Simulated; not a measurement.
Li2O2 (P6₃/mmc, No. 194), treated with PBEsol (plane waves, PAW).

Settings: plane-wave cutoff 520 eV, 12×12×6 k mesh (along the axes of the cell as run), Fermi–Dirac smearing 0.01 eV, scalar-relativistic PAW data made under PBE.

Cell (relaxed at this level):

```xyz
8
Lattice="3.1228 0.0000 0.0000 -1.5614 2.7044 0.0000 0.0000 0.0000 7.5645" Properties=species:S:1:pos:R:3 pbc="T T T"
Li     0.0000     1.8029     1.8911
Li     1.5614     0.9015     5.6734
Li     0.0000     0.0000     0.0000
Li     0.0000     0.0000     3.7823
O      0.0000     1.8029     4.9118
O      1.5614     0.9015     1.1295
O      0.0000     1.8029     6.4350
O      1.5614     0.9015     2.6527
```

Problem. Give the computed band gap and smallest direct gap on the k points sampled.

Solution. 
* **band gap**: 2.20 eV
* **smallest direct gap on the k points sampled**: 2.21 eV

Computed values are for the static lattice.

Cost on a shared machine: about 16 core-seconds (a rough figure).
